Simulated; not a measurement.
**Response to strain in RbMnF3**

The reference is RbMnF$_{3}$ in the cubic perovskite structure (space group Pm-3m, No. 221; a = 4.223 Å; ferromagnetic). Axes: x, y, z lie along the cube axes.

Strains are applied to the cell and any free atomic positions relax; under biaxial strain the out-of-plane vector relaxes too; under stress the whole cell relaxes.

All numbers come from PBEsol (plane waves to 420 eV, PAW, no spin-orbit coupling).

Notes on the quantities. energy relative to the base: free energy F.

| variant | gap character | band gap | energy relative to the base | largest site moment | space group |
|---|---|---|---|---|---|
| base | – | 1.37 eV | 0 meV/atom | 4.16 μB | Pm-3m (No. 221) |
| biaxial strain +0.51 %, plane normal [001], relaxed out of plane | indirect, A → Γ | 1.34 eV | +0.3 meV/atom | 4.16 μB | P4/mmm (No. 123) |
| biaxial strain −0.55 %, plane normal [110], relaxed out of plane | indirect, T → Γ | 1.34 eV | +0.3 meV/atom | 4.15 μB | Cmmm (No. 65) |
| uniaxial stress, 5 GPa tension along x | indirect, M → Γ | 1.03 eV | +21 meV/atom | 4.12 μB | P4/mmm (No. 123) |
| tensor shear ε_xy = +1.86 % | indirect, T → Γ | 1.37 eV | +1.8 meV/atom | 4.16 μB | Cmmm (No. 65) |

Stability under load was not tested beyond the relaxation. No Hubbard U is applied and the magnetic state is the run's own (RbMnF3 ferromagnetic); small cells can't hold the antiferromagnetic order that many such compounds have, so gaps and moments can be off. Many cubic perovskites are stable only at high temperature; tilts and polar distortions were not tested. Labels are those of the standard path for the cell's own space group.

The program is an electronic-structure code.
